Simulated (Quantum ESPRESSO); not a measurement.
## Worked example: self-consistent single point of LuPd3 (Pm-3m, 4 atoms in the cell) in Quantum ESPRESSO

Level of theory: LDA (PZ), PSlibrary PAW (LDA) pseudopotentials (plane waves; Quantum ESPRESSO).

Input:

```fortran
&control
  calculation = 'scf'
  prefix = 'lupd3'
  outdir = './tmp'
  pseudo_dir = './'
  tprnfor = .true.
  tstress = .true.
/
&system
  ibrav = 1
  celldm(1) = 7.641164277
  nat = 4
  ntyp = 2
  ecutwfc = 50
  ecutrho = 600
  occupations = 'smearing'
  smearing = 'gauss'
  degauss = 0.0073499
/
&electrons
  conv_thr = 1.0d-10
  mixing_beta = 0.4
/
ATOMIC_SPECIES
Lu   174.9668  Lu.pz-spdn-kjpaw_psl.1.0.0.UPF
Pd   106.4200  Pd.pz-n-kjpaw_psl.1.0.0.UPF
ATOMIC_POSITIONS crystal
Lu    0.000000000    0.000000000    0.000000000
Pd    0.500000000    0.000000000    0.500000000
Pd    0.000000000    0.500000000    0.500000000
Pd    0.500000000    0.500000000    0.000000000
K_POINTS automatic
11 11 11  0 0 0
```

Log, with long lists cut:

```
     file Lu.pz-spdn-kjpaw_psl.1.0.0.UPF: wavefunction(s)  5S 5P 5D renormalized
     file Pd.pz-n-kjpaw_psl.1.0.0.UPF: wavefunction(s)  5S 5P 4D renormalized
     G-vector sticks info
     --------------------
     sticks:   dense  smooth     PW     G-vecs:    dense   smooth      PW
     Sum        2785     933    277               110699    21247    3431

     bravais-lattice index     =            1
     lattice parameter (alat)  =       7.6412  a.u.
     unit-cell volume          =     446.1477 (a.u.)^3
     number of atoms/cell      =            4
     number of atomic types    =            2
     number of electrons       =        41.00
     number of Kohn-Sham states=           25
     kinetic-energy cutoff     =      50.0000  Ry
     charge density cutoff     =     600.0000  Ry
     scf convergence threshold =      1.0E-10
     mixing beta               =       0.4000
     number of iterations used =            8  plain     mixing
     Exchange-correlation= SLA  PZ   NOGX NOGC
                           (   1   1   0   0   0   0   0)

     crystal axes: (cart. coord. in units of alat)
               a(1) = (   1.000000   0.000000   0.000000 )
               a(2) = (   0.000000   1.000000   0.000000 )
               a(3) = (   0.000000   0.000000   1.000000 )

     reciprocal axes: (cart. coord. in units 2 pi/alat)
               b(1) = (  1.000000  0.000000  0.000000 )
               b(2) = (  0.000000  1.000000  0.000000 )
               b(3) = (  0.000000  0.000000  1.000000 )

     ./Lu.pz-spdn-kjpaw_psl.1.0.0.UPF
     Pseudo is Projector augmented-wave + core cor, Zval = 11.0
     Shape of augmentation charge: PSQ
     Using radial grid of 1271 points,  6 beta functions with:
     Q(r) pseudized with 0 coefficients

     ./Pd.pz-n-kjpaw_psl.1.0.0.UPF
     Pseudo is Projector augmented-wave + core cor, Zval = 10.0
     Shape of augmentation charge: PSQ
     Using radial grid of 1235 points,  6 beta functions with:
     Q(r) pseudized with 0 coefficients

     atomic species   valence    mass     pseudopotential
     Lu               11.00   174.96680     Lu( 1.00)
     Pd               10.00   106.42000     Pd( 1.00)

     48 Sym. Ops., with inversion, found

   Cartesian axes

     site n.     atom                  positions (alat units)
         1        Lu     tau(   1) = (   0.0000000   0.0000000   0.0000000  )
         2        Pd     tau(   2) = (   0.5000000   0.0000000   0.5000000  )
         3        Pd     tau(   3) = (   0.0000000   0.5000000   0.5000000  )
         4        Pd     tau(   4) = (   0.5000000   0.5000000   0.0000000  )

     number of k points=    56  Gaussian smearing, width (Ry)=  0.0073
                       cart. coord. in units 2pi/alat
        k(    1) = (   0.0000000   0.0000000   0.0000000), wk =   0.0015026
        k(    2) = (   0.0000000   0.0000000   0.0909091), wk =   0.0090158
        k(    3) = (   0.0000000   0.0000000   0.1818182), wk =   0.0090158
   [... 53 lines left out ...]

     Dense  grid:   110699 G-vectors     FFT dimensions: (  60,  60,  60)

     Smooth grid:    21247 G-vectors     FFT dimensions: (  36,  36,  36)

     Initial potential from superposition of free atoms

     starting charge      40.9848, renormalised to      41.0000

     Self-consistent Calculation

     iteration #  1     ecut=    50.00 Ry     beta= 0.40
     Davidson diagonalization with overlap
     ethr =  1.00E-02,  avg # of iterations =  2.0

     Threshold (ethr) on eigenvalues was too large:
     Diagonalizing with lowered threshold

     Davidson diagonalization with overlap
     ethr =  9.05E-04,  avg # of iterations =  1.6

     total energy              =   -1614.58477995 Ry
     estimated scf accuracy    <       0.45093778 Ry

     iteration #  2     ecut=    50.00 Ry     beta= 0.40
     Davidson diagonalization with overlap
     ethr =  1.10E-03,  avg # of iterations =  2.2

     total energy              =   -1614.71848278 Ry
     estimated scf accuracy    <       0.26246872 Ry

     iteration #  3     ecut=    50.00 Ry     beta= 0.40
     Davidson diagonalization with overlap
     ethr =  6.40E-04,  avg # of iterations =  1.3

     total energy              =   -1614.74281818 Ry
     estimated scf accuracy    <       0.01031588 Ry

   [... 8 blocks of this kind left out ...]

     iteration # 12     ecut=    50.00 Ry     beta= 0.40
     Davidson diagonalization with overlap
     ethr =  1.67E-11,  avg # of iterations =  1.1

     total energy              =   -1614.74865770 Ry
     estimated scf accuracy    <          4.1E-10 Ry

     iteration # 13     ecut=    50.00 Ry     beta= 0.40
     Davidson diagonalization with overlap
     ethr =  1.01E-12,  avg # of iterations =  3.1

     End of self-consistent calculation

          k = 0.0000 0.0000 0.0000 (  2601 PWs)   bands (ev):

   -41.3144 -12.0686 -12.0686 -12.0686   6.8444   8.9107   8.9107   9.0192
     9.3154   9.3154   9.3154  11.4548  11.4548  11.4548  12.7673  12.7673
    13.3051  13.7470  13.7470  13.7470  17.1964  17.1964  17.1964  17.7717
    17.7717

          k = 0.0000 0.0000 0.0909 (  2653 PWs)   bands (ev):

   -41.3143 -12.0754 -12.0693 -12.0693   6.9493   8.9627   8.9795   9.0710
     9.3486   9.3702   9.3702  11.4106  11.4826  11.4826  12.7139  12.7727
    13.2500  13.5638  13.5638  13.7470  16.4210  17.2112  17.2112  17.7147
    18.2134

   [... 54 blocks of this kind left out ...]

     the Fermi energy is    13.6447 ev

!    total energy              =   -1614.74865770 Ry
     estimated scf accuracy    <          7.1E-12 Ry
     smearing contrib. (-TS)   =      -0.00095001 Ry
     internal energy E=F+TS    =   -1614.74770769 Ry

     The total energy is F=E-TS. E is the sum of the following terms:
     one-electron contribution =      20.23391229 Ry
     hartree contribution      =      34.69311783 Ry
     xc contribution           =    -120.09396614 Ry
     ewald contribution        =    -252.38030472 Ry
     one-center paw contrib.   =   -1297.20046694 Ry

     convergence has been achieved in  13 iterations

     Forces acting on atoms (cartesian axes, Ry/au):

     atom    1 type  1   force =     0.00000000    0.00000000    0.00000000
   [... zero for the other atoms too ...]

     Total force =     0.000000     Total SCF correction =     0.000000

          total   stress  (Ry/bohr**3)                   (kbar)     P=     -100.38
  -0.00068234   0.00000000   0.00000000         -100.38        0.00        0.00
   0.00000000  -0.00068234   0.00000000            0.00     -100.38        0.00
   0.00000000   0.00000000  -0.00068234            0.00        0.00     -100.38

   JOB DONE.
```

The run converged in 13 iterations.

The starting cell comes from a database of computed structures (which also holds hypothetical and non-ambient phases and stackings), without a prior relaxation at this level. Spin polarisation is off. With a pressure of about -10 GPa the cell is away from its equilibrium volume at this level.

Cost on one core of a shared machine: roughly 70 s.
